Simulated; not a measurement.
Functionals compared on Cl on the 1x1 (100) surface of monoclinic ZrO2 (cut with top plane 2 O), one in a 1x1 cell, started at the site 'hollow O-O-O', in the program (plane waves, PAW). The structure was relaxed with PBE; the other rows are single points on it, each with its references at the same level. Cutoff 420 eV (500 eV for r2SCAN). The points keep PBE's geometry, so the relaxation of a polaron and the settling of charge on one site are left out.

Host crystal: monoclinic ZrO2, with a band gap (PBE, scalar-relativistic without spin-orbit coupling).

Slab: 25 atoms, 9.4 Å thick at the start under the adsorbate (thin: gaps and levels are the slab's own); k 4x4x1, smearing 0.01 eV, dipole-corrected; 12 atoms held, the rest relaxed; no symmetry held; spin-polarised, ending with about 1.0 μB a cell; orders that need a larger cell were not tried, no spin-orbit, no U, no dispersion correction. At the end it is bonded to Zr. In PBE it is, or lies within 0.03 eV of, the lowest of the starts that converged. These notes are the PBE run's. RPBE: The program's check for a lower electronic state was not made. r2SCAN: The program's check for a lower electronic state was not made. Adsorption energies are against ½ Cl2(g). A negative adsorption energy means that the adsorbate is more stable on the surface than in its reference.

```
functional  adsorption energy (eV)  gap of the slab on its k-mesh (eV)  highest filled level below the top vacuum level (eV)  magnetic moment of the cell (μB)  rough cost of the single point
----------  ----------------------  ----------------------------------  ----------------------------------------------------  --------------------------------  ------------------------------
PBE                           0.11                                0.62                                                  7.68                              1.00                               –
RPBE                    (withheld)                          (withheld)                                            (withheld)                              1.00          roughly 4 core-minutes
r2SCAN                       -0.11                                1.04                                                  8.04                              1.00     very roughly 8 core-minutes
```

**Question.** Some entries are withheld; supply them.

**Answer.** 
- RPBE, adsorption energy (eV): 0.27
- RPBE, gap of the slab on its k-mesh (eV): 0.65
- RPBE, highest filled level below the top vacuum level (eV): 7.59

The program is an electronic-structure code.
